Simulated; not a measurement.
One structure in several materials: (110) film, 6 layers, bare, biaxial strain +3.0 %. Model cells with vacuum, each cut from its own PBE crystal and relaxed in the symmetry of the start; in-plane lattice held, smallest surface cell. Spin was allowed only where a name says so.

Candidates: GaP (zinc blende); AlN (zinc blende, the less common polytype); GaAs (zinc blende); ZnS (zinc blende). Spin-orbit coupling is left out.

**Question.** Order them by gap (lowest first) at the level PBE.

**Answer.** GaAs (zinc blende) (0.73 eV), GaP (zinc blende) (1.4 eV), ZnS (zinc blende) (2.2 eV), AlN (zinc blende, the less common polytype) (2.3 eV)
